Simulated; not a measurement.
System: MgS (model structure, within 0.1 Å of Fm-3m, No. 225, 6 atoms in the cell). Method: G0W0@PBEsol (unnamed code hard PAW, contour deformation).

The cell is the one relaxed with PBEsol. Conventional cell: a = 5.1824 Å, b = 5.1824 Å, c = 5.1824 Å, α = 90.00°, β = 90.00°, γ = 90.00°.

The runs used the 6-atom hexagonal cell of this structure (a = 3.665 Å, c = 8.975 Å), to which the k mesh and Γ refer.

The quasiparticle gap at Γ at a fixed k mesh 3×3×2:

| response cutoff | value (eV) |
|---|---|
| 150 eV, 800 empty bands | 5.069 |
| 200 eV, 1232 empty bands | 5.100 |
| 250 eV, 1721 empty bands | 5.119 |
| 300 eV, 2263 empty bands | 5.132 |

Task: Taking the value to converge with the response cutoff E as E^(−3/2), extrapolate from the last two rows.

Result: With y = y∞ + c/w and weights w = 3953 and 5196 for the last two rows, y∞ = (w2 y2 − w1 y1)/(w2 − w1) = (5196 × 5.132 − 3953 × 5.119)/1243 = 5.173 eV, which lies 0.041 beyond the last row. Successive pairs of rows give 5.157, 5.167, 5.173. The limit also hangs on the law assumed, so its last digits aren't firm.

The other settings are not extrapolated, so this is the limit in one setting alone.

At the last cutoff the smallest gap on this mesh is 5.05 eV, with the conduction edge away from Γ. The mesh misses the X point of the cubic lattice, where rocksalt MgS has its conduction band minimum, so this is not the fundamental gap, which is clearly smaller.

A model structure was made by putting elements into a prototype or built by hand; here it ended with the formula and space group of a phase in our tables.
